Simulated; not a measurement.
# Pressure series in HfO2

Start from HfO$_{2}$ (space group P4_2/nmc, No. 137).

```yaml
crystal:
  lattice:
    - [3.57678, 0.00000, 0.00000]
    - [0.00000, 3.57678, 0.00000]
    - [0.00000, 0.00000, 5.20264]
  atoms:
    - { symbol: Hf, position: [0.00000, 0.00000, 0.00000] }
    - { symbol: Hf, position: [0.50000, 0.50000, 0.50000] }
    - { symbol: O, position: [0.00000, 0.50000, 0.19616] }
    - { symbol: O, position: [0.00000, 0.50000, 0.69616] }
    - { symbol: O, position: [0.50000, 0.00000, 0.30384] }
    - { symbol: O, position: [0.50000, 0.00000, 0.80384] }
```

Cell and atoms are relaxed at each pressure.

Computed with DFT with r2SCAN, PAW potentials and a 500 eV plane-wave cutoff, no spin-orbit coupling.

Notes on the quantities. enthalpy: H = E + PV relative to the base's energy.

| case | electron mass | volume per atom | enthalpy | band gap |
|---|---|---|---|---|
| base | 1.0 mₑ along c, 0.89 mₑ across (at Γ) | 11.09 Å³ | – | 5.27 eV |
| pressure −2 GPa | 1.0 mₑ along c, 0.91 mₑ across (at Γ) | 11.21 Å³ | -0.14 eV/atom | 5.26 eV |
| pressure −1 GPa | 1.0 mₑ along c, 0.90 mₑ across (at Γ) | 11.15 Å³ | -0.07 eV/atom | 5.26 eV |
| pressure 0.3 GPa | 1.0 mₑ along c, 0.89 mₑ across (at Γ) | 11.08 Å³ | +0.02 eV/atom | 5.27 eV |
| pressure 0.7 GPa | 1.0 mₑ along c, 0.89 mₑ across (at Γ) | 11.05 Å³ | +0.05 eV/atom | 5.27 eV |
| pressure 3 GPa | ? | 10.93 Å³ | +0.21 eV/atom | 5.25 eV |
| pressure 5 GPa | 1.0 mₑ along c, 0.85 mₑ across (at Γ) | 10.83 Å³ | +0.34 eV/atom | 5.23 eV |
| pressure 7.5 GPa | 1.0 mₑ along c, 0.84 mₑ across (at Γ) | 10.71 Å³ | +0.51 eV/atom | 5.21 eV |
| pressure 10 GPa | 1.0 mₑ along c, 0.82 mₑ across (at Γ) | 10.60 Å³ | +0.68 eV/atom | 5.18 eV |

### Question
What belongs in the blank?

### Answer

- pressure 3 GPa, electron mass: 1.0 mₑ along c, 0.87 mₑ across (at Γ)

With Hf present, leaving out spin-orbit coupling can change the band edges. Load acts through the strain it causes; cell and atoms are relaxed under it. Masses are band curvatures over ±0.01 Å⁻¹ around the edge. Stability against distortions was not tested. Competing high-pressure phases were not computed. This is not the structure that HfO2 has at room temperature and ambient pressure.
